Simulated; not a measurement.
Si on the 1x1 (100) surface of monoclinic ZrO2 (cut with top plane 2 O), one in a 1x1 cell, energies for each (28.2 Å²). Energies are against bulk silicon, per atom (not a free Si atom, so a positive value doesn't mean that the atom is unbound), without zero-point or thermal terms; each row is named by its start.

Host crystal: monoclinic ZrO2, with a band gap (PBE, scalar-relativistic without spin-orbit coupling).

All values below come from PBE (plane waves to 420 eV, PAW).

Slab: 25 atoms, 9.4 Å thick at the start under the adsorbate (thin: gaps and levels are the slab's own); k 4x4x1, smearing 0.01 eV, dipole-corrected; 12 atoms held, the rest relaxed; each run with such symmetry as its start has; spin-polarised, no spin-orbit, no U, no dispersion correction.

A negative adsorption energy means that the adsorbate is more stable on the surface than in its reference. Starts that drift may end in the same place. Heights count from the host atoms within 0.3 Å of the top one.

```
starting site                       E_ads (eV)  height (Å)  nearest host atom (Å)  bonded to  change of the vacuum step (eV)  lateral drift (Å)  moment (μB)
----------------------------------  ----------  ----------  ---------------------  ---------  ------------------------------  -----------------  -----------
top O                                     1.39        1.18                 O 1.79   2 O + Zr                            0.54                1.6          0.0
over Zr at depth 1.1 Å                    1.39        1.18                 O 1.79   2 O + Zr                            0.54                0.7          0.0
hollow O-O-O                              1.89        0.95                 O 1.72   O + 2 Zr                            0.02                1.5          2.0
hollow O-O-O over O at depth 6.9 Å        1.89        0.95                 O 1.72   O + 2 Zr                            0.04                1.0          2.0
bridge O-O (span 5.2 Å)                   1.89        0.95                 O 1.72   O + 2 Zr                            0.03                1.0          2.0
bridge O-O (span 5.4 Å)                   1.89        0.95                 O 1.72   O + 2 Zr                            0.03                1.1          2.0
```
